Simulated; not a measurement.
Surface energy of the (20-21) surface of hcp Y in its 1x1 cell, outermost plane spacing 0.25 Å in the ideal cut, worked from total energies, which count from the potentials' own zero.

These are PBE (plane waves to 420 eV, PAW) values and carry that method's errors.

Model: 16-atom slab, 10.9 Å thick at the start, 10x4x1 mesh, Fermi-Dirac 0.1 eV, dipole correction, all atoms relaxed; held to the part of the start's symmetry that mesh and held atoms allow; no spin, no spin-orbit, no U.

| quantity | value |
|---|---|
| slab, Y16 | -61573.3773 eV |
| bulk cell, Y2, on the slab's in-plane mesh | -7697.3390 eV |
| area of one face | 43.107 Å² |

What surface energy follows, as the mean over the slab's two faces?

the slab holds N = 8 bulk cells, so E(slab) − N·E(bulk) = 5.335 eV. Divided by 2A = 86.21 Å² this is 61.9 meV/Å², and with 1 eV/Å² = 16.02 J/m², γ = 0.99 J/m².
